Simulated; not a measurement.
Take BN in the wurtzite structure (space group P6_3mc, No. 186; a = 2.5410 Å, c = 4.2033 Å) as the base. Axes: x lies along a and z along c of the hexagonal cell.

Level of theory: Kohn–Sham DFT with the PBEsol functional, run with PAW and 420 eV plane waves, without spin-orbit coupling.

Strains are applied to the cell and any free atomic positions relax; under biaxial strain the out-of-plane vector relaxes too.

One change was made to it. Results:

The electron mass changes from 0.30 mₑ along c, 0.50 mₑ across (at K) to 0.28 mₑ out of plane, 0.47 mₑ in plane (at K); the volume per atom grows by 0.13 Å³ (5.88 Å³ → 6.01 Å³); the band gap grows by 0.101 eV, from 4.96 eV to 5.07 eV.

What was done to the base?
A) biaxial strain +3.00 %, plane normal [001], relaxed out of plane
B) biaxial strain +0.60 %, plane normal [001], relaxed out of plane
C) biaxial strain +1.20 %, plane normal [001], relaxed out of plane

C, biaxial strain +1.20 %, plane normal [001], relaxed out of plane. For comparison, the band gap in the other runs: biaxial strain +0.60 %, plane normal [001], relaxed out of plane gives 5.02 eV; biaxial strain +3.00 %, plane normal [001], relaxed out of plane gives 5.18 eV.

Masses are band curvatures over ±0.01 Å⁻¹ around the edge. Gaps are read on the SCF mesh and a high-symmetry path. Whether these cells are dynamically stable was not tested.
